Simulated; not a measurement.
# ScCuO2: uniaxial strain ε_zz = −1.50 %

Take ScCuO$_{2}$ (space group P6_3/mmc, No. 194; a = 3.203 Å, c = 11.284 Å) as the base. Axes: x lies along a and z along c of the hexagonal cell.

Modification: the cell is compressed by 1.50 % along z with no lateral relaxation; the atoms relax in the strained cell.

Calculations: plane-wave PAW DFT at the PBEsol level (unnamed code 420 eV), spin-orbit coupling left out. Γ-centred 12×12×3 mesh, Fermi–Dirac width 0.05 eV.

| quantity | base | changed | shift |
|---|---|---|---|
| volume per atom | 12.53 Å³ | 12.34 Å³ | -0.19 Å³ |
| space group | P6_3/mmc (No. 194) | P6_3/mmc (No. 194) | – |
| shortest interatomic distance | 1.811 Å | 1.792 Å | -0.019 Å |
| energy relative to the base (free energy F) | 0 meV/atom | +3.5 meV/atom | +3.5 meV/atom |
| pressure (mean of the normal stresses, compression positive) | 0.00 GPa | 3.19 GPa | +3.195 GPa |
| band gap (an upper bound: an edge found on the path is not a true extremum; the changed cell) | 2.33 eV | 2.35 eV | +0.026 eV |
| stress (xx, yy, zz, yz, xz, xy; compression positive) | – | (1.75, 1.75, 6.08, 0.00, 0.00, 0.00) GPa | – |

Final structure:

```
CELL_PARAMETERS angstrom
      3.20286     0.00000     0.00000
     -1.60143     2.77376     0.00000
      0.00000     0.00000    11.11508
ATOMIC_POSITIONS crystal
  Cu 0.33333 0.66667 0.25000
  Cu 0.66667 0.33333 0.75000
  Sc 0.00000 0.00000 0.00000
  Sc 0.00000 0.00000 0.50000
  O  0.33333 0.66667 0.08875
  O  0.66667 0.33333 0.58875
  O  0.33333 0.66667 0.41125
  O  0.66667 0.33333 0.91125
```

Whether these cells are dynamically stable was not tested. No Hubbard U is applied. All final runs are without spin polarisation.
